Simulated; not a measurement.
Base system: HgSe in the zinc blende structure (space group F-43m, No. 216).

```
HgSe
1.0
    0.00000     3.12999     3.12999
    3.12999     0.00000     3.12999
    3.12999     3.12999     0.00000
Se Hg
1 1
Direct
  0.75000   0.75000   0.75000
  0.00000   0.00000   0.00000
```

Cartesian axes are those of the cell as printed.

Level of theory: PBE, without spin-orbit coupling.

Strains are applied to the cell and any free atomic positions relax; under biaxial strain the out-of-plane vector relaxes too.

One change was made to it. Results:

| quantity | base | after |
|---|---|---|
| energy relative to the base (free energy F) | 0 meV/atom | +5.7 meV/atom |
| pressure (mean of the normal stresses, compression positive) | 0.0 GPa | 0.7 GPa |
| shortest interatomic distance | 2.711 Å | 2.697 Å |

### Question
Which change produced these results?
A) uniaxial strain ε_yy = −0.91 %
B) biaxial strain −0.24 %, plane normal [111], relaxed out of plane
C) biaxial strain −2.80 %, plane normal [001], relaxed out of plane

### Answer
C, biaxial strain −2.80 %, plane normal [001], relaxed out of plane. For comparison, the energy relative to the base in the other runs: uniaxial strain ε_yy = −0.91 % gives +0.4 meV/atom; biaxial strain −0.24 %, plane normal [111], relaxed out of plane gives +0.1 meV/atom.

Stability against distortions was not tested. The final runs are not spin-polarised.
